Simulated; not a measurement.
Band offsets of AlN less BP at a (110) junction, both in the zinc blende type (AlN held in this type, which need not be the stable form) on the lattice of BP, plain interfaces, from a 7/7 superlattice relaxed at PBE. Every level ran on that geometry; hybrids on coarser meshes.

Values marked by level come from PBE (plane waves to 420 eV, PAW); r2SCAN (plane waves to 500 eV, PAW); HSE06 (plane waves to 420 eV, PAW). Geometries and values that name no level are of the first. Spin–orbit coupling is left out; PBE gaps are too small against experiment. Its k-point mesh 7×5×1, Fermi–Dirac width 0.01 eV. HSE06 ran on meshes of its own (6×5×6, 6×5×7, 5×4×1); its edges and gaps are taken over the mesh and over extra points off it, mostly where PBE has its edges.

```csv
level,valence offset (eV),conduction offset (eV),alignment
PBE,-2.50,-0.72,type II
r2SCAN,-2.76,-0.57,type II
"HSE06 edges, PBE line-up",___,___,___
HSE06,___,___,–
```

**Question.** Complete the blanks.

**Answer.** 
- HSE06 edges, PBE line-up, valence offset (eV): -3.00
- HSE06 edges, PBE line-up, conduction offset (eV): -0.74
- HSE06 edges, PBE line-up, alignment: type II
- HSE06, valence offset (eV): -2.97
- HSE06, conduction offset (eV): -0.71

Against the last row, PBE's valence offset differs by +0.47 eV and its conduction offset by -0.01 eV (PBE less that row).
